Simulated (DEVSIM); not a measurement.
Device: TiN/SiO2/p-Si capacitor, at 300 K.

Layer 1 from the left is SiO2, thickness (nm) 2.50. Layer 2 from the left is Si, thickness (nm) 2000, Na (cm⁻³) 8e16.

Metal gate on the left, work function 4.7 eV. Fixed charge at the semiconductor interface 1.1e12 cm⁻² (in units of +e); interface traps 3e11 cm⁻² eV⁻¹, uniform in energy, neutral level at 0.5 of the gap above the valence band.

Constants are typed, rounded textbook-type inputs, not results; the design itself was drawn at random and stands for no fabricated device. Values at 300 K.

SiO2: gap (eV) 9, affinity (eV) 0.9, permittivity 3.9. Si: gap (eV) 1.124, affinity (eV) 4.05, permittivity 11.7, Nc (cm⁻³) 2.86e19, Nv (cm⁻³) 3.1e19.

Model (solved in DEVSIM): 1D Poisson equation in equilibrium, Boltzmann statistics, complete ionisation; no quantum confinement or tunnelling. Metal contacts follow the ideal Schottky-Mott rule: no Fermi-level pinning, no interface dipoles.

### Question
What does the simulation give for the minimum of the low-frequency capacitance, the threshold voltage (band bending 2φF), the flat-band voltage?

### Answer
minimum of the low-frequency capacitance 0.134 μF/cm²; threshold voltage (band bending 2φF) 0.49 V; flat-band voltage -0.46 V.
